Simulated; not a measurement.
```xyz
3
Lattice="0.0000 3.8048 3.8429 3.8048 0.0000 3.8429 3.8048 3.8048 0.0000" Properties=species:S:1:pos:R:3 pbc="T T T"
K      1.9024     1.9024     1.9214
K      5.7073     5.7073     5.7643
Se     0.0000     0.0000     0.0000
```

No spin polarisation.

All numbers come from PBEsol/PAW, without spin-orbit coupling. k-mesh 8×8×8 (Γ-centred); smearing 0.05 eV (Fermi–Dirac).

Predict the stress (xx, yy, zz, yz, xz, xy; compression positive).

(-0.09, -0.09, -0.30, 0.00, 0.00, 0.00) GPa.

Predict the electron mass.

0.31 mₑ (at Γ).

The levels and masses belong to the bands next to the band gap. The cells carry an imposed strain or load. Effective masses come from finite differences of ±0.01 Å⁻¹. No phonon test of stability was made. The cell was made from K2Se in the anti-fluorite structure (space group Fm-3m, No. 225) by this change: uniaxial strain ε_zz = +1.00 %.
